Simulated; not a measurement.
The structure below was relaxed with PBE, spin-orbit coupling left out.

Space group I-4m2 (No. 119); a = 3.672 Å, b = 3.672 Å, c = 16.901 Å, α = 90.00°, β = 90.00°, γ = 90.00°

| atom | site | symmetry | x | y | z |
|---|---|---|---|---|---|
| S | 4f | 2mm. | 0.5000 | 0.0000 | 0.1133 |
| S | 2c | -4m2 | 0.0000 | 0.5000 | 0.2500 |
| Be | 4e | 2mm. | 0.0000 | 0.0000 | 0.1815 |
| Ca | 2b | -4m2 | 0.0000 | 0.0000 | 0.5000 |

Problem. Write out a cell with all atoms.

Solution. 
```
CaBe2S3
1.0
    3.67189     0.00000     0.00000
    0.00000     3.67189     0.00000
    0.00000     0.00000    16.90107
S Be Ca
6 4 2
Cartesian
  1.83595   0.00000   1.91454
  1.83595   0.00000   6.53600
  0.00000   1.83595   4.22527
  0.00000   1.83595  10.36507
  0.00000   1.83595  14.98653
  1.83595   0.00000  12.67580
  1.83595   1.83595   5.38260
  0.00000   0.00000   3.06793
  0.00000   0.00000  13.83314
  1.83595   1.83595  11.51846
  1.83595   1.83595   0.00000
  0.00000   0.00000   8.45053
```
This is the conventional cell.

The crystal is hypothetical: zinc-blende BeS with a third of the Be replaced by Ca in one ordered arrangement. The relaxation kept the symmetry of its start, so a distortion to a lower symmetry or another phase is not found.
